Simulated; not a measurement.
Start of a relaxation of (CaS)6/(CdSe)6 rock salt (001) superlattice on CaS (CdSe held in this type, which need not be the stable form):

```yaml
crystal:
  lattice:
    - [4.03887, 0.00000, 0.00000]
    - [0.00000, 4.03887, 0.00000]
    - [0.00000, 0.00000, 34.42356]
  atoms:
    - { symbol: Ca, position: [0.00000, 0.00000, 0.00000] }
    - { symbol: S, position: [0.50000, 0.50000, 0.00000] }
    - { symbol: Ca, position: [0.50000, 0.50000, 0.08296] }
    - { symbol: S, position: [0.00000, 0.00000, 0.08296] }
    - { symbol: Ca, position: [0.00000, 0.00000, 0.16593] }
    - { symbol: S, position: [0.50000, 0.50000, 0.16593] }
    - { symbol: Ca, position: [0.50000, 0.50000, 0.24889] }
    - { symbol: S, position: [0.00000, 0.00000, 0.24889] }
    - { symbol: Ca, position: [0.00000, 0.00000, 0.33185] }
    - { symbol: S, position: [0.50000, 0.50000, 0.33185] }
    - { symbol: Ca, position: [0.50000, 0.50000, 0.41482] }
    - { symbol: S, position: [0.00000, 0.00000, 0.41482] }
    - { symbol: Cd, position: [0.00000, 0.00000, 0.49815] }
    - { symbol: Se, position: [0.50000, 0.50000, 0.49815] }
    - { symbol: Cd, position: [0.50000, 0.50000, 0.58185] }
    - { symbol: Se, position: [0.00000, 0.00000, 0.58185] }
    - { symbol: Cd, position: [0.00000, 0.00000, 0.66556] }
    - { symbol: Se, position: [0.50000, 0.50000, 0.66556] }
    - { symbol: Cd, position: [0.50000, 0.50000, 0.74926] }
    - { symbol: Se, position: [0.00000, 0.00000, 0.74926] }
    - { symbol: Cd, position: [0.00000, 0.00000, 0.83296] }
    - { symbol: Se, position: [0.50000, 0.50000, 0.83296] }
    - { symbol: Cd, position: [0.50000, 0.50000, 0.91667] }
    - { symbol: Se, position: [0.00000, 0.00000, 0.91667] }
```

Computed with PBE (plane waves to 420 eV, PAW). No spin–orbit coupling. Its k-point mesh 8×8×1, Fermi–Dirac width 0.01 eV.

Held fixed: cell quantities a, b, angles; free forces relaxed under 0.02 eV/Å.

Question: What does it relax into, and how much energy is released?

Answer: The energy falls by 0.039 eV, and the end has space group P4/nmm, which the start had and the run cannot lower.

```yaml
crystal:
  lattice:
    - [4.03887, 0.00000, 0.00000]
    - [0.00000, 4.03887, 0.00000]
    - [0.00000, 0.00000, 34.45255]
  atoms:
    - { symbol: Ca, position: [0.00000, 0.00000, 0.00018] }
    - { symbol: S, position: [0.50000, 0.50000, 0.99995] }
    - { symbol: Ca, position: [0.50000, 0.50000, 0.08307] }
    - { symbol: S, position: [0.00000, 0.00000, 0.08311] }
    - { symbol: Ca, position: [0.00000, 0.00000, 0.16597] }
    - { symbol: S, position: [0.50000, 0.50000, 0.16595] }
    - { symbol: Ca, position: [0.50000, 0.50000, 0.24885] }
    - { symbol: S, position: [0.00000, 0.00000, 0.24887] }
    - { symbol: Ca, position: [0.00000, 0.00000, 0.33175] }
    - { symbol: S, position: [0.50000, 0.50000, 0.33171] }
    - { symbol: Ca, position: [0.50000, 0.50000, 0.41463] }
    - { symbol: S, position: [0.00000, 0.00000, 0.41487] }
    - { symbol: Cd, position: [0.00000, 0.00000, 0.49699] }
    - { symbol: Se, position: [0.50000, 0.50000, 0.50019] }
    - { symbol: Cd, position: [0.50000, 0.50000, 0.58278] }
    - { symbol: Se, position: [0.00000, 0.00000, 0.58166] }
    - { symbol: Cd, position: [0.00000, 0.00000, 0.66516] }
    - { symbol: Se, position: [0.50000, 0.50000, 0.66581] }
    - { symbol: Cd, position: [0.50000, 0.50000, 0.74965] }
    - { symbol: Se, position: [0.00000, 0.00000, 0.74901] }
    - { symbol: Cd, position: [0.00000, 0.00000, 0.83204] }
    - { symbol: Se, position: [0.50000, 0.50000, 0.83316] }
    - { symbol: Cd, position: [0.50000, 0.50000, 0.91782] }
    - { symbol: Se, position: [0.00000, 0.00000, 0.91463] }
```
